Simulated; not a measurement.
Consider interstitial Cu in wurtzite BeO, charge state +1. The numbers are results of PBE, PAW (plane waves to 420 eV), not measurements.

72-site cell at the relaxed PBE lattice, the Γ point alone, smearing 0.01 eV, spin-restricted, no finite-size correction. Energies are static. The charge state is imposed; whether it is stable for some Fermi level was not computed. Sites that were not tried may lie lower.

Barriers: single points on a 2×2×2 k-point mesh shifted by half a step along c at the bands' geometries.

Relaxed starting cell (atoms counted from 1):

```xyz
73
Lattice="8.1354 0.0000 0.0000 -4.0677 7.0455 0.0000 0.0000 0.0000 8.8090" Properties=species:S:1:pos:R:3 pbc="T T T"
Be     1.3611     0.7844     2.1924
Be     1.3555     0.7716     6.5984
Be    -0.0740     3.0311     2.3449
Be    -0.0719     3.0913     6.4681
Be    -1.3826     5.4968     2.2118
Be    -1.3740     5.4918     6.5786
Be     4.0703     0.8018     2.1982
Be     4.0710     0.7877     6.5914
Be     2.8063     3.0782     2.2730
Be     2.8178     3.0716     6.4623
Be     1.4069     5.5964     2.3450
Be     1.3559     5.5646     6.4682
Be     6.7769     0.7858     2.1935
Be     6.7790     0.7847     6.6066
Be     5.4097     3.1218     2.1982
Be     5.4224     3.1283     6.5914
Be     4.0702     5.4767     2.1923
Be     4.0786     5.4881     6.5984
Be    -0.0032     1.5266     4.4169
Be    -0.0058     1.5529     8.7895
Be    -1.3874     3.9249     4.4090
Be    -1.4432     3.9127     8.7454
Be    -2.7156     6.2663     4.3890
Be    -2.7299     6.2746     8.8025
Be     2.7244     1.5318     4.4050
Be     2.7008     1.5796     8.7942
Be     1.3789     3.9024     3.9611
Be     1.4555     3.8583     7.8190
Be    -0.0237     6.2868     4.4091
Be    -0.0411     6.3413     8.7454
Be     5.4283     1.5644     4.3912
Be     5.4206     1.5689     8.8029
Be     4.1046     3.9224     4.4050
Be     4.0514     3.9190     8.7942
Be     2.7453     6.2871     4.4170
Be     2.7213     6.2763     8.7894
O      1.3583     0.7837     3.8567
O      1.3512     0.7905     8.2723
O     -0.0576     3.0934     3.9641
O     -0.0641     3.0825     8.1491
O     -1.3575     5.4822     3.8621
O     -1.3756     5.4927     8.2555
O      4.0752     0.7809     3.8577
O      4.0592     0.8079     8.2635
O      2.7960     3.0842     3.9595
O      2.7664     3.1012     8.1833
O      1.3612     5.5508     3.9643
O      1.3674     5.5621     8.1491
O      6.7823     0.7827     3.8575
O      6.7750     0.7869     8.2795
O      5.4303     3.1280     3.8577
O      5.3989     3.1284     8.2635
O      4.0694     5.4795     3.8567
O      4.0600     5.4823     8.2723
O     -0.0021     1.5705     1.6651
O     -0.0018     1.5354     6.0590
O     -1.3686     3.9095     1.6734
O     -1.3817     3.9306     6.0555
O     -2.7169     6.2671     1.6584
O     -2.7162     6.2667     6.0607
O      2.7169     1.5716     1.6575
O      2.7172     1.5276     6.0542
O      1.4288     3.8734     2.2613
O      1.3737     3.9054     6.2313
O     -0.0010     6.2781     1.6734
O     -0.0259     6.2791     6.0556
O      5.4238     1.5671     1.6619
O      5.4264     1.5656     6.0670
O      4.0662     3.9090     1.6574
O      4.1047     3.9308     6.0542
O      2.7078     6.2643     1.6650
O      2.7385     6.2817     6.0590
Cu     0.6175     4.3421     0.7185
```
Cell charge +1.

End state 1 differs by these moves (Å; atoms that move under 0.08 Å are left out):

| atom | element | Δx | Δy | Δz |
|---|---|---|---|---|
| 3 | Be | -0.02 | 0.05 | -0.07 |
| 9 | Be | -0.02 | -0.05 | 0.07 |
| 11 | Be | -0.10 | 0.00 | 0.00 |
| 22 | Be | 0.10 | 0.01 | 0.05 |
| 28 | Be | -0.20 | 0.00 | 0.00 |
| 30 | Be | 0.03 | -0.06 | 0.04 |
| 34 | Be | 0.10 | -0.01 | -0.05 |
| 36 | Be | 0.03 | 0.06 | -0.04 |
| 63 | O | -0.15 | 0.00 | 0.00 |
| 73 | Cu | 1.48 | 0.00 | 0.00 |

Q: Predict the forward and backward barriers to end state 1 from PBE, PAW.

A: forward 0.15 eV, backward 0.15 eV; at the saddle point atom 73 has neighbours Be at 1.95, Be at 2.10; O at 1.74, O at 1.81 Å. The check of the saddle point's order was inconclusive, and it lies on a symmetry element of the cell, where a band can be held.

End state 2 differs by these moves (Å; atoms that move under 0.08 Å are left out):

```
atom  element     Δx     Δy     Δz
----  -------  -----  -----  -----
3          Be   0.07   0.07  -0.13
4          Be   0.07   0.02   0.11
5          Be  -0.10  -0.03   0.13
6          Be  -0.05  -0.05  -0.11
7          Be   0.00   0.09   0.07
8          Be   0.00   0.12  -0.13
9          Be  -0.08   0.05  -0.07
10         Be  -0.10   0.06   0.13
11         Be   0.07  -0.13   0.00
12         Be   0.07  -0.13   0.00
22         Be   0.04  -0.07   0.00
27         Be  -0.02  -0.02   0.45
28         Be  -0.05  -0.02   0.93
29         Be   0.02   0.00  -0.45
30         Be   0.04   0.03  -0.93
39          O   0.06   0.03  -0.10
40          O   0.06   0.02   0.11
41          O  -0.06  -0.03   0.10
42          O  -0.06  -0.04  -0.11
43          O  -0.01   0.10   0.10
44          O   0.01   0.04  -0.08
45          O  -0.08   0.05  -0.10
46          O  -0.04   0.01   0.08
47          O   0.06  -0.10   0.00
48          O   0.06  -0.11   0.00
63          O  -0.06   0.03  -0.59
64          O  -0.02  -0.02  -0.18
65          O   0.00   0.07   0.59
66          O   0.02   0.00   0.18
73         Cu  -0.62   1.07   0.00
```

Q: Estimate the forward and backward barriers to end state 2 that PBE, PAW returns for this input.

A: forward 0.44 eV, backward 0.44 eV; at the saddle point atom 73 has neighbours Be at 2.07, Be at 2.09, Be at 2.14, Be at 2.27, Be at 2.41; O at 1.89, O at 1.90, O at 1.98, O at 2.26, O at 2.29, O at 2.42 Å. The check of the saddle point's order was inconclusive.
